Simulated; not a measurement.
Step 2 of the relaxation of Al on the Ti site in rock-salt TiN, charge 0: positions (Å) and forces (eV/Å). All values below come from PBE, PAW (plane waves to 420 eV). 4×4×4 shifted k-points, no spin polarisation. The relaxation began from host sites. No random moves were made, so the site's symmetry is held.

```
64
Lattice="8.4938 0.0000 0.0000 0.0000 8.4938 0.0000 0.0000 0.0000 8.4938" Properties=species:S:1:pos:R:3:forces:R:3 pbc="T T T"
Al     0.0000     0.0000     0.0000    0.0000    0.0000    0.0000
Ti     0.0000     2.1297     2.1297    0.0000    0.1105    0.1105
Ti     2.1297     0.0000     2.1297    0.1105    0.0000    0.1105
Ti     2.1297     2.1297     0.0000    0.1105    0.1105    0.0000
N      0.0000     0.0000     2.0836    0.0000    0.0000   -0.5350
N      0.0000     2.0836     0.0000    0.0000   -0.5350    0.0000
N      2.0836     0.0000     0.0000   -0.5350    0.0000    0.0000
N      2.1255     2.1255     2.1255    0.0221    0.0221    0.0221
Ti     0.0000     0.0000     4.2469    0.0000    0.0000    0.0000
Ti     0.0000     2.1297     6.3641    0.0000    0.1105   -0.1105
Ti     2.1297     0.0000     6.3641    0.1105    0.0000   -0.1105
Ti     2.1216     2.1216     4.2469   -0.0417   -0.0417    0.0000
N      0.0000     0.0000     6.4102    0.0000    0.0000    0.5350
N      0.0000     2.1204     4.2469    0.0000   -0.0674    0.0000
N      2.1204     0.0000     4.2469   -0.0674    0.0000    0.0000
N      2.1255     2.1255     6.3683    0.0221    0.0221   -0.0221
Ti     0.0000     4.2469     0.0000    0.0000    0.0000    0.0000
Ti     0.0000     6.3641     2.1297    0.0000   -0.1105    0.1105
Ti     2.1216     4.2469     2.1216   -0.0417    0.0000   -0.0417
Ti     2.1297     6.3641     0.0000    0.1105   -0.1105    0.0000
N      0.0000     4.2469     2.1204    0.0000    0.0000   -0.0674
N      0.0000     6.4102     0.0000    0.0000    0.5350    0.0000
N      2.1204     4.2469     0.0000   -0.0674    0.0000    0.0000
N      2.1255     6.3683     2.1255    0.0221   -0.0221    0.0221
Ti     0.0000     4.2469     4.2469    0.0000    0.0000    0.0000
Ti     0.0000     6.3641     6.3641    0.0000   -0.1105   -0.1105
Ti     2.1216     4.2469     6.3722   -0.0417    0.0000    0.0417
Ti     2.1216     6.3722     4.2469   -0.0417    0.0417    0.0000
N      0.0000     4.2469     6.3734    0.0000    0.0000    0.0674
N      0.0000     6.3734     4.2469    0.0000    0.0674    0.0000
N      2.1223     4.2469     4.2469   -0.0054    0.0000    0.0000
N      2.1255     6.3683     6.3683    0.0221   -0.0221   -0.0221
Ti     4.2469     0.0000     0.0000    0.0000    0.0000    0.0000
Ti     4.2469     2.1216     2.1216    0.0000   -0.0417   -0.0417
Ti     6.3641     0.0000     2.1297   -0.1105    0.0000    0.1105
Ti     6.3641     2.1297     0.0000   -0.1105    0.1105    0.0000
N      4.2469     0.0000     2.1204    0.0000    0.0000   -0.0674
N      4.2469     2.1204     0.0000    0.0000   -0.0674    0.0000
N      6.4102     0.0000     0.0000    0.5350    0.0000    0.0000
N      6.3683     2.1255     2.1255   -0.0221    0.0221    0.0221
Ti     4.2469     0.0000     4.2469    0.0000    0.0000    0.0000
Ti     4.2469     2.1216     6.3722    0.0000   -0.0417    0.0417
Ti     6.3641     0.0000     6.3641   -0.1105    0.0000   -0.1105
Ti     6.3722     2.1216     4.2469    0.0417   -0.0417    0.0000
N      4.2469     0.0000     6.3734    0.0000    0.0000    0.0674
N      4.2469     2.1223     4.2469    0.0000   -0.0054    0.0000
N      6.3734     0.0000     4.2469    0.0674    0.0000    0.0000
N      6.3683     2.1255     6.3683   -0.0221    0.0221   -0.0221
Ti     4.2469     4.2469     0.0000    0.0000    0.0000    0.0000
Ti     4.2469     6.3722     2.1216    0.0000    0.0417   -0.0417
Ti     6.3722     4.2469     2.1216    0.0417    0.0000   -0.0417
Ti     6.3641     6.3641     0.0000   -0.1105   -0.1105    0.0000
N      4.2469     4.2469     2.1223    0.0000    0.0000   -0.0054
N      4.2469     6.3734     0.0000    0.0000    0.0674    0.0000
N      6.3734     4.2469     0.0000    0.0674    0.0000    0.0000
N      6.3683     6.3683     2.1255   -0.0221   -0.0221    0.0221
Ti     4.2469     4.2469     4.2469    0.0000    0.0000    0.0000
Ti     4.2469     6.3722     6.3722    0.0000    0.0417    0.0417
Ti     6.3722     4.2469     6.3722    0.0417    0.0000    0.0417
Ti     6.3722     6.3722     4.2469    0.0417    0.0417    0.0000
N      4.2469     4.2469     6.3715    0.0000    0.0000    0.0054
N      4.2469     6.3715     4.2469    0.0000    0.0054    0.0000
N      6.3715     4.2469     4.2469    0.0054    0.0000    0.0000
N      6.3683     6.3683     6.3683   -0.0221   -0.0221   -0.0221
```

The cell's energy here lies 0.055 eV above the relaxed end, reached after 4 steps.
